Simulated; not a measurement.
AlP (R3m), PBE with spin-orbit coupling, rigid bands: Condition of this run: uniaxial stress along [111] of 4.2 GPa (compression positive) (the target of the relaxation). band gap 1.32 eV, N_c = 1.82e19 cm⁻³ and N_v = 1.41e19 cm⁻³ at 300 K, conductivity masses of 0.338 mₑ (electrons) and 0.465 mₑ (holes). Take k_BT = 0.02585 eV.

Q: A film of it is 5 nm thick. Estimate the confinement energies in an infinite well.

A: ħ²π²/(2m t²) = 0.376 eV·nm²/(m/mₑ × t²) gives 44.5 meV for electrons and 32.3 meV for holes, so the gap would widen to about 1.40 eV. Finite barriers and nonparabolic bands lower this, and with several valleys or bands the heaviest mass along the normal sets the lowest level, not this average.

Q: Find the intrinsic carrier density and the intrinsic Fermi level.

A: n_i = √(N_c N_v) exp(−E_g/2k_BT) = 1.60e19 × exp(−25.53) = 1.3e8 cm⁻³. The level lies (k_BT/2) ln(N_v/N_c) = -3 meV from mid-gap (positive towards the conduction band). Each 0.1 eV added to the gap lowers n_i by a factor of 6.9.

Q: What built-in voltage has an abrupt junction with N_A = 1e16 and N_D = 1e18 cm⁻³, all dopants ionised?

A: V_bi = E_g/e − (k_BT/e) ln(N_c N_v/(N_A N_D)) = 1.32 − 0.02585 × 10.15 = 1.06 V. It follows the computed gap one for one.

Rigid, parabolic bands with the computed gap; masses take one relaxation time for all states. Geometry: cell and atoms relaxed with PBEsol.
